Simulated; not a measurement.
Start from AlCo in the CsCl type structure (space group Pm-3m, No. 221; weakly magnetic (sensitive to the mesh)).

```yaml
crystal:
  lattice:
    - [2.82389, 0.00000, 0.00000]
    - [0.00000, 2.82389, 0.00000]
    - [0.00000, 0.00000, 2.82389]
  atoms:
    - { symbol: Al, position: [0.00000, 0.00000, 0.00000] }
    - { symbol: Co, position: [0.50000, 0.50000, 0.50000] }
```

Cartesian axes are those of the cell as printed.

Computed with an electronic-structure code, r2SCAN, PAW, cutoff 500 eV, no SOC.

Base values:

| Property | Value |
|---|---|
| Shortest interatomic distance | 2.446 Å |
| Pressure | 0.0 GPa |

Perturbation: the cell is compressed by 0.45 % along x with no lateral relaxation; the atoms relax in the strained cell.

Problem. Estimate the effect on the pressure.

Solution. The pressure (mean of the normal stresses, compression positive) goes from zero to 0.9 GPa.

The magnetic state is the one reached from the starting moments; the real material's order can differ, and small cells can't hold many antiferromagnetic ones. No phonon test of stability was made. Seeded moments were not kept for uniaxial strain ε_xx = −0.45 % and the base.
